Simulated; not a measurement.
A geometry from early in the relaxation of HF on monolayer 1H MoS2, one in a 3x3 cell, started at the site 'hollow S-S-S'.

Host crystal: monolayer 1H MoS2, with a band gap (PBE, scalar-relativistic without spin-orbit coupling).

```yaml
crystal:
  lattice:
    - [9.55396, 0.00000, 0.00000]
    - [-4.77698, 8.27397, 0.00000]
    - [0.00000, 0.00000, 22.50000]
  atoms:
    - { symbol: Mo, position: [0.11111, 0.22222, 0.50000] }
    - { symbol: Mo, position: [0.11111, 0.55556, 0.50000] }
    - { symbol: Mo, position: [0.11111, 0.88889, 0.50000] }
    - { symbol: Mo, position: [0.44444, 0.22222, 0.50000] }
    - { symbol: Mo, position: [0.44444, 0.55556, 0.50000] }
    - { symbol: Mo, position: [0.44444, 0.88889, 0.50000] }
    - { symbol: Mo, position: [0.77778, 0.22222, 0.50000] }
    - { symbol: Mo, position: [0.77778, 0.55556, 0.50000] }
    - { symbol: Mo, position: [0.77778, 0.88889, 0.50000] }
    - { symbol: S, position: [0.22222, 0.11111, 0.56945] }
    - { symbol: S, position: [0.22222, 0.44444, 0.56945] }
    - { symbol: S, position: [0.22222, 0.77778, 0.56945] }
    - { symbol: S, position: [0.55556, 0.11111, 0.56945] }
    - { symbol: S, position: [0.55556, 0.44444, 0.56945] }
    - { symbol: S, position: [0.55556, 0.77778, 0.56945] }
    - { symbol: S, position: [0.88889, 0.11111, 0.56945] }
    - { symbol: S, position: [0.88889, 0.44444, 0.56945] }
    - { symbol: S, position: [0.88889, 0.77778, 0.56945] }
    - { symbol: S, position: [0.22222, 0.11111, 0.43055] }
    - { symbol: S, position: [0.22222, 0.44444, 0.43055] }
    - { symbol: S, position: [0.22222, 0.77778, 0.43055] }
    - { symbol: S, position: [0.55556, 0.11111, 0.43055] }
    - { symbol: S, position: [0.55556, 0.44444, 0.43055] }
    - { symbol: S, position: [0.55556, 0.77778, 0.43055] }
    - { symbol: S, position: [0.88889, 0.11111, 0.43055] }
    - { symbol: S, position: [0.88889, 0.44444, 0.43055] }
    - { symbol: S, position: [0.88889, 0.77778, 0.43055] }
    - { symbol: F, position: [0.00000, 0.00000, 0.64501] }
    - { symbol: H, position: [0.09420, 0.00000, 0.63612] }
```

Slab: 29 atoms; k 2x2x1, smearing 0.01 eV, dipole-corrected; one frame; no symmetry held; no spin, no spin-orbit, no U.

Q: Which of the free atoms feel forces over three tenths of the largest in PBE with D3(BJ) dispersion, and what are they? Held atoms (counted from 1): 5.

A: 

```
atom  Fx (eV/Å)     Fy     Fz
----  ---------  -----  -----
F28       -1.81  -0.18   2.37
S10        0.92   0.63  -1.30
H29        1.47   0.08   0.04
S18       -0.09  -0.75  -0.76
S16       -0.53   0.30  -0.67
```
